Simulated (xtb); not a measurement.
xtb 6.7.1, GFN1-xTB: W(S)(Cl)2(NMe2)2 (C[N](C)[W](=[S])([Cl])([Cl])[N](C)C), 22 atoms. The geometry is a generated start, not checked to be a minimum at this level.

```
Property                  Result
-----------------  -------------
run flags                 --grad
method                  GFN1-xTB
--acc                1 (default)
--etemp (K)        300 (default)
basis functions               88
valence electrons             64
```

```xyz
22

W     -0.3561     0.9069    -0.0101
S      1.4529     1.5874     1.0851
Cl    -2.2081     0.4095    -1.4562
Cl    -1.3560     2.9224     0.1541
N      0.7210     0.1949    -1.4690
C      1.8394    -0.7053    -1.3443
C      0.9639     1.2712    -2.4093
H      2.2033    -1.0319    -2.3244
H      2.6634    -0.1945    -0.8108
H      1.5300    -1.5848    -0.7723
H      1.9041     1.7937    -2.1484
H      1.0489     0.8951    -3.4373
H      0.1244     1.9962    -2.3793
N     -0.8959    -0.4808     1.2199
C     -2.2686    -0.5148     1.7116
C     -0.0392    -1.3109     2.0505
H     -2.6243    -1.5493     1.7901
H     -2.3237    -0.0593     2.7118
H     -2.9339     0.0289     1.0318
H     -0.0995    -0.9920     3.1006
H     -0.3439    -2.3627     1.9930
H      0.9980    -1.2201     1.7129
```

Charge 0 and multiplicity 1 are set for this test and not shown to be the ground state.

One run each on 1 thread. Values of broydamp tried: 0.02, 0.05, 0.1, 0.2, 0.4 (default), 0.6, 0.8, 1.

Problem. Predict the course of the SCC iterations along this series.

Solution. Fewest SCC iterations, within one of each other: 0.2 with 13, 0.4 (default) with 13, 0.6 with 12, 0.8 with 13. The count rises to 19 at 0.02. All converge to one solution.

```json
[
 {"broydamp": "0.02", "SCC iterations": "19", "end": "same solution"},
 {"broydamp": "0.05", "SCC iterations": "17", "end": "same solution"},
 {"broydamp": "0.1", "SCC iterations": "15", "end": "same solution"},
 {"broydamp": "0.2", "SCC iterations": "13", "end": "same solution"},
 {"broydamp": "0.4 (default)", "SCC iterations": "13", "end": "same solution"},
 {"broydamp": "0.6", "SCC iterations": "12", "end": "same solution"},
 {"broydamp": "0.8", "SCC iterations": "13", "end": "same solution"},
 {"broydamp": "1", "SCC iterations": "17", "end": "same solution"}
]
```
